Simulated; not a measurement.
The starting structures come from a database of crystals and need not be the phases stable at ambient conditions.

 Where the default PAW files enter, the runs use the earlier of the program's two default sets.

# Evanescent states of PbS (galena, the ambient rock-salt phase, in a cell a hair off cubic with symmetry I4/mmm, 8 atoms a cell, 26.1 Å³ an atom) along the normal of (001)

Computed with r2SCAN (plane waves, PAW).

The gap is the functional's own. No spin-orbit coupling. Mid-gap values are interpolated on the energy grid.

Energies count from the valence-band top; κ is the least over a 8×4 mesh across the current. The L points of rock salt fold onto Γ and onto the zone-edge point (0.5, 0) of this cell, so the least κ is the same at both; the table names Γ.

| E (eV) | κ (1/Å) | where |
|---|---|---|
| 0.03 | 0.030 | Γ |
| 0.07 | 0.049 | Γ |
| 0.12 | 0.060 | Γ |
| 0.17 | (withheld) | Γ |
| 0.23 | (withheld) | Γ |
| 0.28 | (withheld) | Γ |
| 0.33 | (withheld) | Γ |
| 0.38 | (withheld) | Γ |
| 0.42 | (withheld) | Γ |
| 0.47 | (withheld) | Γ |
| 0.53 | 0.059 | Γ |
| 0.57 | 0.044 | Γ |
| 0.62 | 0.005 | Γ |

### Question
Some entries are withheld; supply them.

### Answer

- 0.17, κ (1/Å): 0.067
- 0.23, κ (1/Å): 0.072
- 0.28, κ (1/Å): 0.075
- 0.33, κ (1/Å): 0.076
- 0.38, κ (1/Å): 0.075
- 0.42, κ (1/Å): 0.073
- 0.47, κ (1/Å): 0.067
